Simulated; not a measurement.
Start from GaP in the zinc blende structure (space group F-43m, No. 216; a = 5.4386 Å). Axes: x, y, z lie along the cube axes.

Computed with PBEsol (PAW, without spin-orbit coupling).

Modification: the cell is scaled by 1.0250 in all directions; the atoms relax in the strained cell.

Task: Predict the stress tensor and what it implies for the stiffness.

Result: Stress of the strained cell less that of the base (GPa, compression positive):
```
  -5.32    0.00    0.00
   0.00   -5.32    0.00
   0.00    0.00   -5.32
```

Then B = −ΔP/(ΔV/V₀) with ΔV/V₀ = 0.0769 gives secant stiffness values (nonlinear terms included at this strain): B ≈ 69 GPa.

As a check, the harmonic strain energy −½ V₀ Δσ:ε is 25 meV/atom; the computed energy rise is 28 meV/atom.

No phonon test of stability was made.
